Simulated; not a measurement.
# A computed series for MgTe: response to strain

The reference is MgTe in the zinc blende structure (space group F-43m, No. 216; a = 6.509 Å). Axes: x, y, z lie along the cube axes.

Strains are applied to the cell and any free atomic positions relax; under biaxial strain the out-of-plane vector relaxes too.

The values are results of PBE/PAW, no spin-orbit coupling, not measurements.

Notes on the quantities. energy relative to the base: free energy F.

```csv
case,electron mass,energy relative to the base,out-of-plane strain
base,0.17 mₑ (at Γ),0 meV/atom,–
"biaxial strain −2.50 %, plane normal [111], relaxed out of plane","0.15 mₑ out of plane, 0.18 mₑ in plane (at Γ)",+8.5 meV/atom,+1.97 %
"biaxial strain −2.08 %, plane normal [111], relaxed out of plane","0.16 mₑ out of plane, 0.18 mₑ in plane (at Γ)",+5.9 meV/atom,+1.62 %
"biaxial strain −1.67 %, plane normal [111], relaxed out of plane","0.16 mₑ out of plane, 0.18 mₑ in plane (at Γ)",+3.8 meV/atom,+1.28 %
"biaxial strain −1.25 %, plane normal [111], relaxed out of plane","0.16 mₑ out of plane, 0.17 mₑ in plane (at Γ)",+2.1 meV/atom,+0.97 %
"biaxial strain −0.83 %, plane normal [111], relaxed out of plane",–,+0.9 meV/atom,+0.63 %
"biaxial strain −0.42 %, plane normal [111], relaxed out of plane",0.17 mₑ (at Γ),+0.2 meV/atom,+0.31 %
"biaxial strain +0.83 %, plane normal [111], relaxed out of plane",0.17 mₑ (at Γ),+0.9 meV/atom,-0.65 %
"biaxial strain +1.67 %, plane normal [111], relaxed out of plane","0.18 mₑ out of plane, 0.16 mₑ in plane (at Γ)",+3.7 meV/atom,-1.30 %
"biaxial strain +2.50 %, plane normal [111], relaxed out of plane","0.18 mₑ out of plane, 0.16 mₑ in plane (at Γ)",+8.1 meV/atom,-1.92 %
```

Spin-orbit coupling, missing from the scalar runs, can matter with Te. The levels and masses belong to the bands next to the band gap. Masses are band curvatures over ±0.01 Å⁻¹ around the edge. No phonon test of stability was made.
